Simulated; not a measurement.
# KBr: energy against volume

KBr (rock salt, Fm-3m, 35.111 Å³/atom at rest, cube axes along x, y and z) under an equal strain ε along all three axes. PBEsol in a plane-wave DFT program (PAW, default set), 420 eV, 9×9×9 Γ-centred mesh, Fermi-Dirac smearing 0.05 eV; ions are relaxed within the symmetry of each cell.

Here V stands for volume and E for E less E0.

| volume (Å³/atom) | E less E0 (meV/atom) | pressure (GPa) |
|---|---|---|
| 32.045 | ? | ? |
| 33.047 | 6.72 | 1.10 |
| 33.555 | 3.73 | 0.79 |
| 34.069 | 1.65 | 0.51 |
| 34.587 | 0.42 | 0.25 |
| 35.111 | 0.00 | 0.01 |
| 35.641 | 0.34 | -0.21 |
| 36.175 | 1.40 | -0.42 |
| 36.715 | 3.13 | -0.61 |
| 37.261 | 5.50 | -0.78 |

The 9 complete rows are fitted with the third-order Birch-Murnaghan form, a cubic in V^(-2/3), E against V. With u = V^(-2/3) - 0.0933, the rows have u = 0.0038058, 0.0028233, 0.0018540, 0.0009016, -0.0000380, -0.0009649, -0.0018758, -0.0027745, -0.0036610. Least squares gives E = 0.003 + 68.4·u + 437172·u² + 2266492·u³. Residuals (row less fit): 0.000, -0.002, 0.003, -0.002, -0.001, -0.002, 0.002, 0.000, -0.001; standard error 0.002 (degrees of freedom: 5). Its minimum lies at u = -0.0000783, so V0 = (0.0932217)^(-3/2) = 35.13. There d²E/du² = 873300 and d³E/du³ = 1.360e7, so B0 = (4/9) × 35.13^(-7/3) × 873300 × 0.160218 = 15.4 GPa (the last factor turns the table's units into GPa).

Problem. Estimate the missing E (V = 32.045); what did the run itself give?

Solution. u = 0.0058197, so E = 0.003 + 68.4 × 0.0058197 + 437172 × 0.0058197² + 2266492 × 0.0058197³ = 15.654 meV/atom. The calculation gives 15.64 meV/atom, 0.014 meV/atom below the prediction (0.1 % of the range of E in the table). The row lies outside the fitted rows, so this is an extrapolation. The fitted rows scatter only by rounding.

Other structures, which can take over under pressure, weren't tried. Rows are the converged runs of the series near zero and its far end; series whose fitted rows scatter by over a few per cent of the range, as at a crossing or softening among them, aren't shown in this form.
